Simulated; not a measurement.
Cell and atoms of amorphous germanium telluride (Ge₂₄Te₂₄):

```yaml
crystal:
  lattice:
    - [10.76051, -0.63838, -0.13920]
    - [-0.63838, 11.85511, -0.70459]
    - [-0.13920, -0.70459, 10.67355]
  atoms:
    - { symbol: Ge, position: [0.34819, 0.54143, 0.33978] }
    - { symbol: Ge, position: [0.98181, 0.06003, 0.04095] }
    - { symbol: Ge, position: [0.71265, 0.44747, 0.04631] }
    - { symbol: Ge, position: [0.74243, 0.00455, 0.99510] }
    - { symbol: Ge, position: [0.21087, 0.69339, 0.03088] }
    - { symbol: Ge, position: [0.58882, 0.61792, 0.02383] }
    - { symbol: Ge, position: [0.47374, 0.14661, 0.58030] }
    - { symbol: Ge, position: [0.85656, 0.71858, 0.92294] }
    - { symbol: Ge, position: [0.28240, 0.85626, 0.35573] }
    - { symbol: Ge, position: [0.00505, 0.41913, 0.29785] }
    - { symbol: Ge, position: [0.05996, 0.79350, 0.62662] }
    - { symbol: Ge, position: [0.22291, 0.15445, 0.34901] }
    - { symbol: Ge, position: [0.10866, 0.31658, 0.95922] }
    - { symbol: Ge, position: [0.60224, 0.36179, 0.47472] }
    - { symbol: Ge, position: [0.48821, 0.71739, 0.84935] }
    - { symbol: Ge, position: [0.29829, 0.35939, 0.44988] }
    - { symbol: Ge, position: [0.59618, 0.27885, 0.17416] }
    - { symbol: Ge, position: [0.67701, 0.73339, 0.22978] }
    - { symbol: Ge, position: [0.01483, 0.45275, 0.75445] }
    - { symbol: Ge, position: [0.32610, 0.00399, 0.89102] }
    - { symbol: Ge, position: [0.90863, 0.71798, 0.29930] }
    - { symbol: Ge, position: [0.77495, 0.28465, 0.82404] }
    - { symbol: Ge, position: [0.35755, 0.42753, 0.67603] }
    - { symbol: Ge, position: [0.94507, 0.03900, 0.38882] }
    - { symbol: Te, position: [0.20041, 0.99287, 0.56562] }
    - { symbol: Te, position: [0.87560, 0.61068, 0.68291] }
    - { symbol: Te, position: [0.78318, 0.50388, 0.35914] }
    - { symbol: Te, position: [0.06874, 0.89393, 0.21437] }
    - { symbol: Te, position: [0.84072, 0.22381, 0.20341] }
    - { symbol: Te, position: [0.06975, 0.87058, 0.88426] }
    - { symbol: Te, position: [0.36512, 0.50987, 0.08734] }
    - { symbol: Te, position: [0.30776, 0.25931, 0.81004] }
    - { symbol: Te, position: [0.23119, 0.17153, 0.09462] }
    - { symbol: Te, position: [0.41237, 0.86210, 0.05119] }
    - { symbol: Te, position: [0.23520, 0.60633, 0.76492] }
    - { symbol: Te, position: [0.95611, 0.13988, 0.80732] }
    - { symbol: Te, position: [0.52875, 0.70610, 0.42318] }
    - { symbol: Te, position: [0.68315, 0.86006, 0.78179] }
    - { symbol: Te, position: [0.95060, 0.55231, 0.05777] }
    - { symbol: Te, position: [0.44613, 0.92573, 0.66344] }
    - { symbol: Te, position: [0.14051, 0.64423, 0.40322] }
    - { symbol: Te, position: [0.57190, 0.14854, 0.94107] }
    - { symbol: Te, position: [0.85423, 0.85998, 0.51771] }
    - { symbol: Te, position: [0.73822, 0.19886, 0.57224] }
    - { symbol: Te, position: [0.70943, 0.96166, 0.24430] }
    - { symbol: Te, position: [0.05201, 0.32852, 0.52162] }
    - { symbol: Te, position: [0.45234, 0.08352, 0.31794] }
    - { symbol: Te, position: [0.59713, 0.49525, 0.70582] }
```

Level of theory: PBE-D3(BJ), scalar-relativistic without spin-orbit coupling, PAW (unnamed code default set, large-core Te) (plane waves to 420 eV). Neutral PBE cell, which sets geometry, pressure and energy: sampling: a 2×2×2 Γ-centred mesh; Fermi-Dirac width 0.05 eV; no spin polarisation.

It comes from a melt-quench run on a machine-learned potential (CHGNet), relaxed afterwards by DFT. The hot cell started wider than the set density and was brought back towards it in steps. It is the lowest in DFT energy of 4 quenches. It is a model cell: composition and starting density were chosen by hand, and all elements were melted together. The geometry includes D3(BJ) dispersion. Its density started from a set value of 5.64 and ended at 5.90 g/cm³. The quench (nominally 42 K/ps over its main leg) was far faster than any real one, so the model tends to hold more defects than a real film. A cell of this size samples the disorder only roughly. Volume and shape were free in the relaxation.

**Question.** Give the pressure, the energy against reference phases and the spacing of the highest filled and lowest empty levels.

**Answer.** 
| Item | Result |
|---|---|
| Pressure on a 2×2×2 Γ-centred mesh | 0.47 GPa |
| Largest force and stress component on that mesh (the relaxation ran on one k-point at (1/4, 1/4, 1/4)) | 0.27 eV/Å and 0.8 GPa |
| Energy relative to rhombohedral GeTe (lowest mix at this level among the phases computed, not always the ambient ones) | 0.173 eV/atom |
| Gap on a 2×2×2 Γ-centred mesh (PBE) | none: the highest filled and lowest empty bands overlap by 0.15 eV |

**Question.** At PBE and the zone centre, how localised are the states just below and above the Fermi level (participation number: the atoms over which a state spreads)?

**Answer.** The highest filled state is spread over 27.9 atoms' worth, largest on Te45, with weights by element (charge in smoothed Voronoi cells) Te 0.63, Ge 0.37. The lowest empty state is spread over 33.1 atoms' worth, largest on Te37, with weights by element (charge in smoothed Voronoi cells) Te 0.56, Ge 0.44.

The levels at the Fermi energy are partly filled. A closed spacing in one fast-quenched cell at PBE doesn't show the material to be a metal.

Neighbours within Ge-Ge 2.85 Å, Ge-Te 3.12 Å, Te-Te 3.31 Å count as bonded.
